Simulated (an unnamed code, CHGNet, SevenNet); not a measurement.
# Na2PdC2 (P-3m1, No. 164, 5 atoms in the cell; start mp-4823): properties by level of theory

```json
[
 {"level (code)": "CHGNet 0.3.0", "lattice constant a (Å)": "4.548", "lattice parameter c (Å)": "5.305"},
 {"level (code)": "SevenNet-0", "lattice constant a (Å)": "4.474", "lattice parameter c (Å)": "5.300"},
 {"level (code)": "SevenNet-l3i5", "lattice constant a (Å)": "[?]", "lattice parameter c (Å)": "[?]"},
 {"level (code)": "PBEsol (unnamed code)", "lattice constant a (Å)": "[?]", "lattice parameter c (Å)": "5.215"}
]
```

**Question.** Some entries are withheld; supply them.

**Answer.** 
- SevenNet-l3i5, lattice constant a (Å): 4.512
- SevenNet-l3i5, lattice parameter c (Å): 5.282
- PBEsol (unnamed code), lattice constant a (Å): 4.453

Caveats: the relaxation could not lower the start's symmetry, so the cell can be a saddle point above a distorted one (CHGNet 0.3.0, SevenNet-0, SevenNet-l3i5, PBEsol). The unnamed code's density-functional and Hartree–Fock values are scalar-relativistic unless marked +SOC, with PAW data made under PBE.

A start named mp-… is a Materials Project structure, which need not be a measured phase.
